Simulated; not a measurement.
# Worked sum: energy of the reaction between neutral defects in SnO (P4/nmm)

Subject: the energy of the reaction between neutral defects in SnO (P4/nmm). Reaction: cell B + 1/2 H2 (gas) → cell A. Negative: the products are lower in energy.

A: a supercell of 72 sites of SnO (P4/nmm) with one empty Sn site amid 4 O; H off the lattice sites (1 O at 0.98 Å); the closest two of these centres are 1.2 Å apart; an odd number of electrons; spin state with PBE: no moments.

B: a supercell of 72 sites of SnO (P4/nmm) with one empty Sn site amid 4 O; spin state with PBE: run without spin.

The program with PAW potentials; structures come from PBE+D3(BJ) relaxations, nuclei static, no net charge. The program runs with its default PAW set. Other levels take these structures. The lattices are those relaxed with PBE+D3(BJ), so at other levels the solids can be strained, which adds to the spread. Larger cells are relaxed from a start prepared with the learned potential CHGNet till forces fall under 0.03 eV/Å, which some starts already meet. A dispersion term (D3(BJ), or D4 for r2SCAN) was computed beside these levels and is taken off wherever the name lacks it. The PAW files were made for PBE and serve at the other functionals too. Space groups of crystals are read within 0.01 Å. The runs are scalar-relativistic, without spin-orbit coupling. Cell A has symmetry Pm within 0.02 Å and got no random move, so less symmetric positions, which may lie lower, weren't tried. Cell B has symmetry P4mm within 0.02 Å and got no random move, so less symmetric positions, which may lie lower, weren't tried.

Total energies of the cells in eV, at zero smearing width. They compare only within one column; the weights balance every element.

```tsv
cell	atoms	weight	PBE	RPBE
A: SnO:H_i + V_Sn	72	+1	-231291.66241	-231653.16337
B: SnO:V_Sn	71	−1	-231275.05486	-231636.53652
H2 (gas)	2	−1/2	-31.74439	-32.07149
```

PBE: (-231291.66241) − (-231275.05486) − 1/2 × (-31.74439) = -0.735 eV.

RPBE: (-231653.16337) − (-231636.53652) − 1/2 × (-32.07149) = -0.591 eV.

What follows from the PBE value: Per mole of the reaction as written, -0.735 eV × 96.485 = -70.9 kJ.
